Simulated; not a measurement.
**A computed series for Ta2O5: pressure series**

The parent structure is Ta₂O₅ (space group Pmmm, No. 47; a = 3.670 Å, b = 3.859 Å, c = 6.433 Å).

This is an idealised 7-atom model of Ta₂O₅, held in its high symmetry. Its small band gap belongs to this model and functional: real Ta₂O₅ is a wide-gap insulator.

Cell and atoms are relaxed at each pressure.

Computed with PBEsol/PAW, without spin-orbit coupling.

Notes on the quantities. enthalpy: H = E + PV relative to the base's energy.

```csv
change,shortest interatomic distance,enthalpy,band gap,density
base,1.835 Å,–,0.32 eV,8.05 g/cm³
pressure −2 GPa,1.838 Å,-0.16 eV/atom,0.32 eV,7.97 g/cm³
pressure −1 GPa,1.837 Å,-0.08 eV/atom,0.32 eV,8.01 g/cm³
pressure 0.3 GPa,1.835 Å,+0.02 eV/atom,0.32 eV,8.06 g/cm³
pressure 0.7 GPa,1.834 Å,+0.06 eV/atom,0.32 eV,8.08 g/cm³
pressure 1.5 GPa,1.833 Å,+0.12 eV/atom,0.33 eV,8.11 g/cm³
pressure 3 GPa,1.830 Å,+0.24 eV/atom,0.33 eV,8.17 g/cm³
pressure 5 GPa,1.828 Å,+0.40 eV/atom,0.34 eV,8.24 g/cm³
pressure 7.5 GPa,1.824 Å,+0.60 eV/atom,0.35 eV,8.33 g/cm³
```

Spin-orbit coupling, missing from the scalar runs, can matter with Ta. Load acts through the strain it causes; cell and atoms are relaxed under it. Whether these cells are dynamically stable was not tested. No other phases were tried under pressure. The base started in Pccm and relaxed to Pmmm at this level.
